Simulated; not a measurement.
Base system: Mg₂Ge in the anti-fluorite structure (space group Fm-3m, No. 225; a = 6.364 Å). Axes: x, y, z lie along the cube axes.

Level of theory: Kohn–Sham DFT with the PBEsol functional, run with PAW and 420 eV plane waves, without spin-orbit coupling.

One thing is altered: every lattice vector is shortened by 1.00 %, atoms relaxed at fixed cell.

Question: Predict the stress tensor and what it implies for the stiffness.

Answer: Stress of the strained cell less that of the base (GPa, compression positive):
```
   1.68    0.00    0.00
   0.00    1.68    0.00
   0.00    0.00    1.68
```

Then B = −ΔP/(ΔV/V₀) with ΔV/V₀ = -0.0297 gives secant stiffness values (nonlinear terms included at this strain): B ≈ 57 GPa.

Stability against distortions was not tested.
